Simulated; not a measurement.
Starting structure for H on the 1x1 (111) surface of fcc Pt, one in a 1x1 cell, started at the site 'bridge Pt-Pt (span 2.8 Å)'.

```xyz
5
Lattice="2.8072 0.0000 0.0000 -1.4036 2.4311 0.0000 0.0000 0.0000 26.0000" Properties=species:S:1:pos:R:3 pbc="T T T"
Pt     0.0000     1.6207     9.5649
Pt     1.4036     0.8104    11.8668
Pt     0.0000     0.0000    14.1332
Pt     0.0000     1.6207    16.4351
H      0.7018     0.4052    17.4151
```

The numbers are results of PBE (plane waves to 420 eV, PAW), not measurements.

Model: 5-atom slab, 6.9 Å thick at the start under the adsorbate (thin: gaps and levels are the slab's own), 12x12x1 mesh, Fermi-Dirac 0.1 eV, dipole correction, 2 atoms held, the rest relaxed; symmetry of the start imposed; no spin, no spin-orbit, no U, no dispersion correction. Held atoms (counted from 1): 1, 2.

**Question.** Which atoms move most when this structure relaxes, how far, and what energy is gained?

**Answer.** the energy falls by 0.12 eV. At the end it is bonded to 3 Pt. In PBE it is, or lies within 0.03 eV of, the lowest of the starts that converged. Moves over a fifth of the largest (Å, atoms counted from 1):

```
atom    Δx    Δy    Δz
----  ----  ----  ----
H5    0.69  0.40  0.02
```

Path of the relaxation:

```csv
step,E − E_final (eV),largest force component (eV/Å)
1,0.119,0.608
2,0.078,0.294
3,0.072,0.041
4,0.063,0.120
6,0.012,0.100
7,0.001,0.076
8,0.000,0.009
9,0.000,0.009
```
